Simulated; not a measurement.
Cl on several surfaces, from the starting site that gives the strongest binding in PBE, against ½ Cl2(g): adsorption energy (eV) by functional, in the program (plane waves, PAW). All structures are PBE's; the other columns are single points with references at the same level. No spin-orbit coupling, Hubbard U or dispersion. The sites named are those where Cl was started, and it can slide off them as it relaxes: on TiC it ended on top of Ti, on WC in a hollow between three W.

```
system                                                                           PBE   RPBE  r2SCAN
-----------------------------------------------------------------------------  -----  -----  ------
rock-salt TiC (100) (cut with C + Ti on top), bridge C-Ti, 38 Å² an adsorbate  -0.90  -0.81       …
fcc Ag (111), hollow Ag-Ag-Ag over Ag at depth 4.7 Å, 30 Å² an adsorbate       -1.49  -1.30       …
fcc Pt (111), bridge Pt-Pt, 27 Å² an adsorbate                                 -1.08  -0.83   -1.38
fcc Cu (100), hollow Cu-Cu-Cu-Cu over Cu at depth 1.8 Å, 26 Å² an adsorbate    -1.96  -1.73   -2.38
fcc Al (111), top Al, 28 Å² an adsorbate                                       -2.04  -1.94       …
hcp Ti (0001), hollow Ti-Ti-Ti, 30 Å² an adsorbate                             -3.57      …   -4.04
fcc Pd (111), bridge Pd-Pd, 27 Å² an adsorbate                                 -1.65      …   -2.05
hexagonal WC (0001) (cut with W on top), bridge W-W, 30 Å² an adsorbate        -2.83  -2.53       …
hcp Ru (0001), hollow Ru-Ru-Ru, 26 Å² an adsorbate                             -2.32  -2.06   -2.66
bcc Mo (110), hollow Mo-Mo-Mo, 28 Å² an adsorbate                              -2.83  -2.59   -3.14
fcc Ni, ferromagnetic (111), bridge Ni-Ni, 21 Å² an adsorbate                  -2.04  -1.77       –
bcc W (110), hollow W-W-W, 29 Å² an adsorbate                                  -2.62  -2.37   -2.92
```

### Question
Fill in the missing entries.

### Answer

- rock-salt TiC (100) (cut with C + Ti on top), bridge C-Ti, 38 Å² an adsorbate, r2SCAN: -1.14
- fcc Ag (111), hollow Ag-Ag-Ag over Ag at depth 4.7 Å, 30 Å² an adsorbate, r2SCAN: -1.88
- fcc Al (111), top Al, 28 Å² an adsorbate, r2SCAN: -2.23
- hcp Ti (0001), hollow Ti-Ti-Ti, 30 Å² an adsorbate, RPBE: -3.35
- fcc Pd (111), bridge Pd-Pd, 27 Å² an adsorbate, RPBE: -1.37
- hexagonal WC (0001) (cut with W on top), bridge W-W, 30 Å² an adsorbate, r2SCAN: -3.20

The rows are a random draw from the class, without slabs that broke up and higher cuts of a face. Mean shift from PBE over these rows: RPBE 0.22 eV (from 0.09 to 0.30, 12 rows); r2SCAN -0.34 eV (from -0.46 to -0.19, 11 rows).

The program is a first-principles code.
